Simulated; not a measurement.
Abridged output:

```
Relaxation: its limit of steps is 45 (relax.max_steps)
Pseudopotential: Mo, paw, valence charge 14
Pseudopotential: W, paw, valence charge 14
Pseudopotential: C, paw, valence charge 4
Crystal: 28 atoms, lattice volume = 288.026 Å³
Basis set: ecut = 420 eV, 5647 PW (Γ), exchange–correlation on 90×80×120 points (8 copies of the dense FFT grid, shifted against one another)
Bands: 154, of which v1, the nominal top of the filled ones, is band 126 counted from 1 (125 counted from 0)
Symmetry: 1 space group operations
k-points: 86 of 168 (time reversal used)
Functional: x = pbesol(κ = 0.804, μ = 0.12345679012345678), c = pbesol(β = 0.046)
SCF iter   1: F=—  HF=-141693.151809 eV  |F-HF|=—  |Δ(HF+E_count)|=         —  Δρ=1.24e-2  dr2=4.02e-1  ethr=1.77e-3  ⟨swp⟩=6.0  Hψ=48442  notcnv=0  defer=1078
SCF iter   2: F=—  HF=-141693.082445 eV  |F-HF|=—  |Δ(HF+E_count)|=   6.94e-2  Δρ=4.78e-3  dr2=2.73e-2  ethr=1.59e-4  ⟨swp⟩=2.0  Hψ=21087  notcnv=0  defer=1562
SCF 1 converged in 9 iterations: F = -141693.086950 eV  dr2 = 8.99e-10
relax step   1: F+E_penalty+E_count = -141693.08694997 eV  Δ(F+E_penalty+E_count) = +0.000e0 eV  max|allowed force component| = 1.314e-1 eV/Å  Δτ_max = 0.0000 Å  (9 SCF iters, accepted)
Crystal: 28 atoms, lattice volume = 288.026 Å³
SCF iter   1: F=—  HF=-141693.088803 eV  |F-HF|=—  |Δ(HF+E_count)|=         —  Δρ=7.46e-4  dr2=2.45e-3  ethr=1.06e-6  ⟨swp⟩=2.0  Hψ=40449  notcnv=0  defer=1608
SCF iter   2: F=—  HF=-141693.088468 eV  |F-HF|=—  |Δ(HF+E_count)|=   3.35e-4  Δρ=3.82e-4  dr2=6.04e-4  ethr=9.71e-7  ⟨swp⟩=2.1  Hψ=13663  notcnv=0  defer=1608
SCF 2 converged in 8 iterations: F = -141693.088226 eV  dr2 = 6.81e-10
relax step   2: F+E_penalty+E_count = -141693.08822576 eV  Δ(F+E_penalty+E_count) = -1.276e-3 eV  max|allowed force component| = 8.153e-2 eV/Å  Δτ_max = 0.0066 Å  (8 SCF iters, accepted)
Crystal: 28 atoms, lattice volume = 288.026 Å³
SCF iter   1: F=—  HF=-141693.089122 eV  |F-HF|=—  |Δ(HF+E_count)|=         —  Δρ=2.75e-4  dr2=2.80e-4  ethr=1.53e-6  ⟨swp⟩=4.0  Hψ=27803  notcnv=0  defer=1608
SCF iter   2: F=—  HF=-141693.089089 eV  |F-HF|=—  |Δ(HF+E_count)|=   3.28e-5  Δρ=1.42e-4  dr2=6.61e-5  ethr=1.11e-7  ⟨swp⟩=1.1  Hψ=15318  notcnv=0  defer=1608
SCF 3 converged in 7 iterations: F = -141693.088953 eV  dr2 = 4.98e-10
relax step   3: F+E_penalty+E_count = -141693.08895325 eV  Δ(F+E_penalty+E_count) = -7.275e-4 eV  max|allowed force component| = 1.377e-2 eV/Å  Δτ_max = 0.0024 Å  (7 SCF iters, accepted)
[...]
    - { symbol: W, position: [0.2856415482516287, -6.444941818796373e-5, 0.42864454691702003] }
    - { symbol: W, position: [0.1425628485505107, -2.9753154455378417e-5, 0.7146587184343209] }
    - { symbol: W, position: [0.42826206322112836, 0.49948727049154185, 0.1427523270725007] }
    - { symbol: W, position: [0.2856567749859083, 0.500026952535581, 0.42854771277959214] }
    - { symbol: W, position: [0.14307054787877244, 0.5001265488325738, 0.7143602494580281] }
    - { symbol: W, position: [0.857404469012875, 5.531776212997759e-5, 0.28532950494186976] }
    - { symbol: W, position: [0.7142071479027566, -0.00011509318148548983, 0.5712996088322342] }
    - { symbol: W, position: [0.5719151497179504, 0.0004109040388082879, 0.8573103551310275] }
    - { symbol: W, position: [0.8571987976545777, 0.5000288198188827, 0.2857160577366844] }
    - { symbol: W, position: [0.7141843432601447, 0.5000039890366783, 0.5714048756218681] }
    - { symbol: W, position: [0.5719026481752189, 0.5001770716207078, 0.8573174601033099] }
    - { symbol: C, position: [0.21485811461592086, 0.1669628813377021, 0.23829254108073292] }
    - { symbol: C, position: [0.2142374041036591, 0.6666214763677845, 0.23794877870462056] }
    - { symbol: C, position: [0.6428602022739807, 0.16647547167119986, 0.3808188717085289] }
    - { symbol: C, position: [0.4998976030930663, 0.16662811906115368, 0.6667886146261037] }
    - { symbol: C, position: [0.3577328884515432, 0.16698034055217387, 0.9525456144922275] }
    - { symbol: C, position: [0.6428758148754417, 0.6667794894544069, 0.3808081604575595] }
    - { symbol: C, position: [0.5001861897886153, 0.6667839126534941, 0.6667692247797191] }
    - { symbol: C, position: [0.35718330953306904, 0.6667114905470429, 0.9524733652290324] }
    - { symbol: C, position: [0.07141987934040295, 0.16656318598337047, 0.5238193104132136] }
    - { symbol: C, position: [0.9284180177590302, 0.16711490806702897, 0.8094523278678307] }
    - { symbol: C, position: [0.7854601232709806, 0.16698257817449608, 0.0951662966711048] }
    - { symbol: C, position: [0.0714299732566791, 0.6667886124841357, 0.5239659579048782] }
    - { symbol: C, position: [0.9284631042761203, 0.6660407369761754, 0.8094777020772392] }
    - { symbol: C, position: [0.7854469982496785, 0.6660340298963756, 0.09517155543652223] }
```

What was computed, and what are the main results?

MoW13C14, 28 atoms in the cell, with PBEsol, no spin-orbit coupling. The last SCF converged to F = -141693.088953 eV, or -5060.4675 eV per atom, at a pressure of -0.37 GPa. The total energy compares only with runs of the same code, potentials and settings.

In so small a cell the defect repeats every few ångströms: this is an ordered compound, not a dilute defect. The cell has no symmetry beyond its translations (P1), so the atoms relaxed without symmetry constraints, at a fixed cell. The final runs are not spin-polarised. The cell was made from WC (space group P-6m2, No. 187) by this change: Mo on a W site. The defect cell is not spin-polarised.

Keys are those of the program.
